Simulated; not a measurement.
Structure of amorphous zirconia (Zr30O60) (periodic cell):

```xyz
90
Lattice="10.8110 -0.1817 0.2336 -0.1817 10.4905 -0.2142 0.2336 -0.2142 10.4875" Properties=species:S:1:pos:R:3 pbc="T T T"
Zr     6.5141     2.5988     5.4948
Zr     3.6544     0.2976     7.1402
Zr     9.6435     8.2461     6.3331
Zr     9.7490     4.8582     7.1929
Zr     7.7243    10.1773     3.9845
Zr     2.3349     7.6154     6.1593
Zr     2.0036     3.2284     8.9859
Zr     2.5720     2.9204     2.0162
Zr     1.4405     2.8294     5.6380
Zr     3.8736     5.4709     3.8840
Zr     7.6505     5.4488     4.6799
Zr     4.4358     0.2418     3.9761
Zr     4.6156     4.9840     7.1244
Zr     1.3974     6.6324     9.0421
Zr    10.4038     1.8697     1.6095
Zr     5.9383     7.9343     2.1399
Zr     0.4774     5.2974     3.4063
Zr     5.7192     8.0699     5.7633
Zr     1.6831    -0.2016     9.6506
Zr     4.3171     5.8014     0.3437
Zr     5.2253     9.7799    10.2378
Zr     9.2623     8.8893     9.6626
Zr     6.2733     2.3068     9.2598
Zr     6.6438     7.2504     8.7074
Zr     9.4676     1.2805     7.2467
Zr     0.7968    10.3590     3.8931
Zr     7.1878     2.3470     2.0123
Zr     2.2975     8.3599     1.6353
Zr     8.1938     5.1569     0.4301
Zr     9.7500     7.7996     2.3939
O      0.5081     8.4504     9.5217
O      0.7953     8.8283     5.4655
O      7.2378     3.7059     3.6384
O      2.6360     1.0008     5.2691
O      6.1724     6.6485     3.9186
O      5.5902     8.6018     7.7725
O      2.3782     3.8321     3.9695
O      6.5577     3.7440     0.3620
O      5.1018     4.2512     5.1484
O      4.1635     6.5985     5.6717
O      0.7999     6.9521     2.2084
O      0.9464     1.5650     2.8632
O      7.2889     9.0406     9.9542
O      5.1548     1.0606     5.8536
O      0.3547     6.7379     7.1644
O      5.8265     9.2544     4.0186
O     10.4867     0.1551    10.5824
O      9.1360     7.2107     0.5387
O      2.7531     9.8156     0.1305
O      6.5372     6.2202     1.0458
O      2.6144     9.4822     3.2994
O      5.0394     7.8756    -0.0385
O      8.9384     3.3086     1.1994
O      8.1070     1.1880     5.7139
O      9.2308     5.8847     3.2152
O      6.3981     1.2602     3.6518
O      3.9739     7.0525     2.3862
O      2.9263     6.3451     7.7780
O      2.4046     9.2222     7.8265
O      7.9747     1.7466     8.5463
O      2.0397     6.3347     4.4552
O      9.1978     6.3352     5.7588
O      8.7715     1.0649     2.5932
O     10.8977     1.0836     5.7125
O      3.8121     9.1265     5.6830
O      0.7640     4.7894     9.3324
O      5.7032     3.2123     7.4619
O      9.7208     9.9126     7.7396
O      6.4847     6.3065     6.6902
O      2.7567     3.6483     7.0336
O      3.9383     4.5078     1.9948
O      2.0683     1.2591     8.1685
O      1.5207     2.1222     0.2284
O      0.0482     4.3499     5.1689
O      0.6144     3.9512     1.9572
O      3.6349     3.8575     9.8763
O      0.4431     9.3955     1.8935
O      2.5481     6.8332     0.1141
O      6.1975     1.2180     0.5333
O      4.8581     0.7112     8.8875
O      8.0924     4.0003     6.1719
O      5.4535     5.5438     8.9522
O      7.8371     8.7264     2.4222
O     10.7170     2.9085     7.6197
O      8.6585     4.9633     8.9879
O      4.8782     9.6842     1.7694
O      3.8467     1.6273     2.6371
O      7.7063     8.8203     5.6893
O      8.6622     7.6217     8.1817
O      9.6849     9.2167     4.2050
```

Calculation: PBE, scalar-relativistic without spin-orbit coupling (plane waves to 420 eV, PAW).

Preparation: random packing, a CHGNet melt and quench, and a DFT relaxation. O atoms were pushed apart under 1.9 Å during the dynamics, to hinder bonds among them. The hot cell started wider than the set density and was brought back towards it in steps. It is the lowest in DFT energy of 4 quenches. It is a model cell: composition and starting density were chosen by hand, and all elements were melted together. No dispersion term was used. A short ab initio anneal came between quench and relaxation. Its density started from a set value of 5.17 and ended at 5.17 g/cm³. The simulated quench (nominally 120 K/ps over its main leg) is rapid and tends to freeze in more defects than a deposited or slowly cooled glass has. A cell of this size samples the disorder only roughly. The volume was held where the preparation left it and the shape relaxed, at a PBE pressure of -3.9 GPa (tension). Stress components on the final sampling reach 3.9 GPa.

Cut-offs for bonds: Zr-Zr 3.41 Å, Zr-O 2.66 Å, O-O 1.58 Å. Two cations that share two anions don't count as bonded, nor two that share one unless they lie closer than Zr-Zr 3.32 Å.

Task: Give the coordination numbers, mean bond lengths and angles.

Result: 
The mean coordination of Zr by anions is 6.27 (4 with 5, 15 with 6, 10 with 7, 1 with 8) and the mean coordination of O is 3.13 (6 with 2, 40 with 3, 14 with 4). The mean Zr-O bond is 2.166 Å (spread 0.115 Å, 188 counted). The bond angle at Zr is mean 102.5°, spread 29.0°. The bond angle at O is mean 114.9°, spread 17.4°.

Task: List the pairs of like atoms that count as bonded by the rules above.

Result: There are none by these rules.

Task: What Bader charges do the atoms carry, from a run on the zone centre alone?

Result: Means (range): Zr +2.57 e (+2.50 to +2.61), O -1.28 e (-1.35 to -1.21).
```csv
atom,charge (e)
Zr1,+2.60
Zr2,+2.58
Zr3,+2.59
Zr4,+2.61
Zr5,+2.60
Zr6,+2.59
Zr7,+2.53
Zr8,+2.55
Zr9,+2.57
Zr10,+2.58
Zr11,+2.56
Zr12,+2.61
Zr13,+2.60
Zr14,+2.53
Zr15,+2.57
Zr16,+2.57
Zr17,+2.55
Zr18,+2.57
Zr19,+2.55
Zr20,+2.59
Zr21,+2.59
Zr22,+2.56
Zr23,+2.54
Zr24,+2.50
Zr25,+2.56
Zr26,+2.60
Zr27,+2.57
Zr28,+2.60
Zr29,+2.53
Zr30,+2.54
O31,-1.30
O32,-1.29
O33,-1.28
O34,-1.32
O35,-1.32
O36,-1.22
O37,-1.30
O38,-1.29
O39,-1.29
O40,-1.30
O41,-1.29
O42,-1.29
O43,-1.27
O44,-1.28
O45,-1.33
O46,-1.29
O47,-1.31
O48,-1.31
O49,-1.28
O50,-1.28
O51,-1.26
O52,-1.29
O53,-1.28
O54,-1.29
O55,-1.32
O56,-1.30
O57,-1.32
O58,-1.26
O59,-1.28
O60,-1.22
O61,-1.27
O62,-1.27
O63,-1.28
O64,-1.28
O65,-1.28
O66,-1.24
O67,-1.28
O68,-1.30
O69,-1.30
O70,-1.31
O71,-1.29
O72,-1.31
O73,-1.35
O74,-1.29
O75,-1.27
O76,-1.28
O77,-1.27
O78,-1.28
O79,-1.27
O80,-1.32
O81,-1.27
O82,-1.27
O83,-1.30
O84,-1.32
O85,-1.22
O86,-1.25
O87,-1.21
O88,-1.28
O89,-1.26
O90,-1.33
```
